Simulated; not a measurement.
Defect migration in Al2ZnSe4 (I-4): Se vacancy, charge state +2. Calculation: PBE, PAW (plane waves to 420 eV).

56-site cell at the relaxed PBE lattice, the Γ point alone, smearing 0.01 eV, spin-restricted, no finite-size correction. No zero-point or tunnelling terms. The charge state is imposed; whether it is stable for some Fermi level was not computed. Forms of the defect that were not tried may lie lower.

Image 1 of the converged band (one Se atom jumps into the vacancy from a nearby Se site), 0.69 eV above the start, with the true forces in eV/Å:

```xyz
55
Lattice="11.252 0.000 0.000 0.000 11.252 0.000 0.000 0.000 10.984" Properties=species:S:1:pos:R:3:forces:R:3 pbc="T T T"
Al     2.448    -0.393     3.129   -0.0740   -0.0228    0.2191
Al     2.836     5.621     2.794   -0.0049    0.0043    0.0151
Al     8.493     0.045     2.811   -0.0027   -0.0023    0.0152
Al     8.444     5.619     2.777   -0.0020    0.0065    0.0091
Al     2.458     3.254    -0.403   -0.0121    0.0578   -0.0161
Al     2.799     8.552     0.203    0.0677   -0.0973   -0.0877
Al     8.474     2.897     0.047   -0.0005    0.0045    0.0121
Al     8.553     8.430     0.017   -0.0435   -0.0278   -0.0050
Zn    -0.080     0.060     0.059   -0.0200    0.0337   -0.0241
Zn     0.035     5.705    -0.025   -0.0309   -0.0003    0.0205
Zn     6.098    -0.239    -0.127    0.0283   -0.0169   -0.0123
Zn     5.632     5.699     0.100    0.0551    0.0461   -0.0116
Se     4.224     7.126     1.542    0.0132   -0.0179    0.0193
Se     9.865     1.552     1.508    0.0034   -0.0010   -0.0018
Se     9.890     7.070     1.477    0.0002    0.0229    0.0147
Se     4.289     4.163     4.055    0.0106    0.0292    0.0296
Se     4.334     9.789     4.002    0.0113    0.0149    0.0091
Se     9.925     4.221     4.074    0.0027   -0.0024    0.0066
Se     9.919     9.883     4.146    0.0034   -0.0085   -0.0091
Se     1.387     4.143     1.476   -0.0047    0.0020    0.0092
Se     1.139     9.690     1.571    0.1909    0.0946   -0.0860
Se     7.001     4.164     1.482    0.0062    0.0035    0.0036
Se     7.178     9.705     1.551   -0.0219    0.0125    0.0237
Se     1.352     1.442     4.080   -0.0505    0.0359    0.0508
Se     1.340     7.013     4.075   -0.0081    0.0061   -0.0048
Se     6.899     1.429     3.993    0.0054    0.0062    0.0056
Se     6.995     7.035     4.099   -0.0012    0.0000    0.0007
Al    -0.105     2.868     8.206    0.0240   -0.0179    0.0012
Al     0.088     8.466     8.269   -0.0110   -0.0067   -0.0041
Al     5.658     2.744     8.210   -0.0069    0.0174   -0.0121
Al     5.664     8.449     8.180   -0.3633    0.3736    0.4041
Al     0.001     0.028     5.576   -0.0364   -0.0038    0.0222
Al    -0.011     5.632     5.535   -0.0063    0.0123    0.0048
Al     5.612     0.026     5.481    0.0359    0.0002    0.0354
Al     5.641     5.592     5.491   -0.0036    0.0583    0.0515
Zn     2.854     2.816     5.574    0.0068    0.0265    0.0092
Zn     2.810     8.396     5.516    0.0196   -0.0371    0.0309
Zn     8.401     2.814     5.450   -0.0019    0.0081    0.0068
Zn     8.483     8.411     5.550   -0.0456    0.0110    0.0299
Se     1.402     4.285     6.970   -0.0020    0.0008    0.0154
Se     1.488     9.947     6.959   -0.0217    0.0011   -0.0079
Se     7.038     4.261     6.949    0.0005    0.0075    0.0130
Se     7.032     9.958     6.937   -0.0351   -0.0301    0.0120
Se     1.402     1.443     9.508    0.0489   -0.0111    0.0239
Se     1.594     7.128     9.616   -0.0403   -0.0415   -0.0087
Se     7.220     1.447     9.542   -0.0218   -0.0033    0.0138
Se     7.055     7.109     9.602    0.0013    0.0131   -0.0538
Se     4.193     1.273     6.989    0.0001    0.0187   -0.0140
Se     4.215     6.955     6.963    0.0060    0.0675    0.0464
Se     9.784     1.352     6.940   -0.0210    0.0045    0.0285
Se     9.891     6.987     7.015   -0.0068   -0.0003    0.0024
Se     4.271     4.263     9.522    0.0140    0.0148    0.0109
Se     4.021    10.252    10.019    0.3356   -0.6349   -0.8983
Se     9.764     4.318     9.554    0.0110   -0.0246    0.0064
Se     9.820     9.872     9.535   -0.0014   -0.0075    0.0245
```
